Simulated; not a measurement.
N on the (100) surface of germanium (p(2x2) alternately buckled dimers; a constructed slab, bottom: dihydride, held), one in a cell of 66 Å², started at the site 'top Ge #2'

Method: r2SCAN, at the PBE geometry and the start's symmetry (plane waves to 500 eV, PAW).

Slab: 41 atoms, 11.3 Å thick at the start with caps and adatoms under the adsorbate (thin: gaps and levels are the slab's own); k 3x3x1, smearing 0.01 eV, dipole-corrected; single point; on the structure that PBE left under its start's symmetry; spin-polarised, ending with about 0.3 μB a cell, a value that depends on the mesh; orders that need a larger cell were not tried, no spin-orbit, no U, no dispersion correction. The slab shows no gap over 0.04 eV on its mesh. The program's check for a lower electronic state was not made. At the end it is bonded to 2 Ge. In PBE it is, or lies within 0.03 eV of, the lowest of the starts that converged; the order may differ at this level.

```json
{
  "energy of the end state, in which the adsorbate broke or entered a bond of the host, against ½ N2(g) at the same level": "1.13 eV",
  "work_function_of_the_top_face": "5.10 eV",
  "change_of_the_step_from_the_bottom_to_the_top_vacuum_level_against_the_clean_slab": "0.36 eV",
  "height of the binding atom over the mean of the host atoms within 0.3 Å of the top one": "-0.144 Å",
  "caution": "the clean host was not checked against rearrangement in a larger or rattled cell",
  "note": "in the relaxation the adsorbate left its starting site by 0.9 Å",
  "cost": "very roughly 15 core-minutes"
}
```

A negative adsorption energy means that the adsorbate is more stable on the surface than in its reference.
